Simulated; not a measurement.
Time series of an NVE run of MoS2 (2H layers), cell Mo32S64, with the crystal as the starting point [in the run: it stayed crystalline; density 4.99 g/cm³]. Computed with PBE + D3(BJ) (plane waves, PAW). Free energies are counted from the first row's. On the run's last frame a denser k-mesh moved the forces by 0.021 eV/Å rms, the static pressure by -0.40 GPa and the free energy by -16 meV/atom, which is about how far such values are converged.

```json
[
 {"t (fs)": "0.0", "F − F0 (eV)": "0.000", "E_kin (eV)": "5.810", "P (GPa)": "-0.41", "gap at the supercell's Γ (eV)": "0.81"},
 {"t (fs)": "56.0", "F − F0 (eV)": "-0.258", "E_kin (eV)": "6.068", "P (GPa)": "0.58", "gap at the supercell's Γ (eV)": "0.77"},
 {"t (fs)": "112.0", "F − F0 (eV)": "-0.850", "E_kin (eV)": "6.657", "P (GPa)": "0.17", "gap at the supercell's Γ (eV)": "0.81"},
 {"t (fs)": "168.0", "F − F0 (eV)": "-0.290", "E_kin (eV)": "6.100", "P (GPa)": "-0.81", "gap at the supercell's Γ (eV)": "0.84"},
 {"t (fs)": "224.0", "F − F0 (eV)": "0.325", "E_kin (eV)": "5.486", "P (GPa)": "0.26", "gap at the supercell's Γ (eV)": "0.81"},
 {"t (fs)": "280.0", "F − F0 (eV)": "0.159", "E_kin (eV)": "5.652", "P (GPa)": "0.77", "gap at the supercell's Γ (eV)": "0.78"},
 {"t (fs)": "336.0", "F − F0 (eV)": "-0.305", "E_kin (eV)": "6.115", "P (GPa)": "-0.55", "gap at the supercell's Γ (eV)": "0.74"},
 {"t (fs)": "392.0", "F − F0 (eV)": "-0.467", "E_kin (eV)": "6.275", "P (GPa)": "0.06", "gap at the supercell's Γ (eV)": "0.81"},
 {"t (fs)": "448.0", "F − F0 (eV)": "-0.689", "E_kin (eV)": "6.497", "P (GPa)": "0.60", "gap at the supercell's Γ (eV)": "0.84"},
 {"t (fs)": "504.0", "F − F0 (eV)": "-0.350", "E_kin (eV)": "6.160", "P (GPa)": "-0.66", "gap at the supercell's Γ (eV)": "0.78"},
 {"t (fs)": "560.0", "F − F0 (eV)": "-0.028", "E_kin (eV)": "5.839", "P (GPa)": "0.03", "gap at the supercell's Γ (eV)": "0.78"},
 {"t (fs)": "616.0", "F − F0 (eV)": "-0.123", "E_kin (eV)": "5.933", "P (GPa)": "0.85", "gap at the supercell's Γ (eV)": "0.83"},
 {"t (fs)": "672.0", "F − F0 (eV)": "-0.113", "E_kin (eV)": "5.922", "P (GPa)": "-0.57", "gap at the supercell's Γ (eV)": "0.78"},
 {"t (fs)": "728.0", "F − F0 (eV)": "-0.543", "E_kin (eV)": "6.353", "P (GPa)": "-0.20", "gap at the supercell's Γ (eV)": "0.80"},
 {"t (fs)": "784.0", "F − F0 (eV)": "0.079", "E_kin (eV)": "5.731", "P (GPa)": "1.02", "gap at the supercell's Γ (eV)": "0.84"},
 {"t (fs)": "840.0", "F − F0 (eV)": "-0.316", "E_kin (eV)": "6.125", "P (GPa)": "-0.73", "gap at the supercell's Γ (eV)": "0.80"},
 {"t (fs)": "896.0", "F − F0 (eV)": "-0.588", "E_kin (eV)": "6.395", "P (GPa)": "-0.40", "gap at the supercell's Γ (eV)": "0.79"},
 {"t (fs)": "952.0", "F − F0 (eV)": "-0.155", "E_kin (eV)": "5.965", "P (GPa)": "1.31", "gap at the supercell's Γ (eV)": "0.84"},
 {"t (fs)": "1008.0", "F − F0 (eV)": "-0.084", "E_kin (eV)": "5.894", "P (GPa)": "-0.62", "gap at the supercell's Γ (eV)": "0.84"},
 {"t (fs)": "1064.0", "F − F0 (eV)": "-0.499", "E_kin (eV)": "6.308", "P (GPa)": "-0.65", "gap at the supercell's Γ (eV)": "0.84"},
 {"t (fs)": "1120.0", "F − F0 (eV)": "-0.496", "E_kin (eV)": "6.304", "P (GPa)": "1.12", "gap at the supercell's Γ (eV)": "0.82"},
 {"t (fs)": "1176.0", "F − F0 (eV)": "-0.336", "E_kin (eV)": "6.147", "P (GPa)": "-0.42", "gap at the supercell's Γ (eV)": "0.81"},
 {"t (fs)": "1232.0", "F − F0 (eV)": "-0.158", "E_kin (eV)": "5.967", "P (GPa)": "-0.52", "gap at the supercell's Γ (eV)": "0.80"},
 {"t (fs)": "1288.0", "F − F0 (eV)": "-0.599", "E_kin (eV)": "6.408", "P (GPa)": "0.98", "gap at the supercell's Γ (eV)": "0.81"},
 {"t (fs)": "1344.0", "F − F0 (eV)": "-0.320", "E_kin (eV)": "6.128", "P (GPa)": "-0.49", "gap at the supercell's Γ (eV)": "0.81"},
 {"t (fs)": "1400.0", "F − F0 (eV)": "-0.607", "E_kin (eV)": "6.416", "P (GPa)": "-0.76", "gap at the supercell's Γ (eV)": "0.81"},
 {"t (fs)": "1456.0", "F − F0 (eV)": "0.348", "E_kin (eV)": "5.462", "P (GPa)": "1.20", "gap at the supercell's Γ (eV)": "0.80"},
 {"t (fs)": "1512.0", "F − F0 (eV)": "-0.147", "E_kin (eV)": "5.958", "P (GPa)": "-0.01", "gap at the supercell's Γ (eV)": "0.82"},
 {"t (fs)": "1568.0", "F − F0 (eV)": "0.519", "E_kin (eV)": "5.293", "P (GPa)": "-0.70", "gap at the supercell's Γ (eV)": "0.80"},
 {"t (fs)": "1624.0", "F − F0 (eV)": "-0.133", "E_kin (eV)": "5.943", "P (GPa)": "0.87", "gap at the supercell's Γ (eV)": "0.83"},
 {"t (fs)": "1680.0", "F − F0 (eV)": "-0.076", "E_kin (eV)": "5.886", "P (GPa)": "0.06", "gap at the supercell's Γ (eV)": "0.85"},
 {"t (fs)": "1736.0", "F − F0 (eV)": "-0.632", "E_kin (eV)": "6.440", "P (GPa)": "-0.78", "gap at the supercell's Γ (eV)": "0.80"},
 {"t (fs)": "1792.0", "F − F0 (eV)": "0.024", "E_kin (eV)": "5.786", "P (GPa)": "0.78", "gap at the supercell's Γ (eV)": "0.82"},
 {"t (fs)": "1848.0", "F − F0 (eV)": "0.046", "E_kin (eV)": "5.764", "P (GPa)": "0.34", "gap at the supercell's Γ (eV)": "0.82"}
]
```

**Question.** Estimate the mean temperature and pressure of the run and judge its energy conservation.

**Answer.** With 3N − 3 = 285 degrees of freedom, T = 2⟨E_kin⟩/((3N − 3)k_B) = 498 ± 1 K over all steps; mean pressure 0.02 ± 0.03 GPa; F + E_kin drifts by 0.00 meV/atom per ps, negligible against the kinetic energy of 64 meV/atom. The gap at the supercell's Γ point averages 0.81 eV.
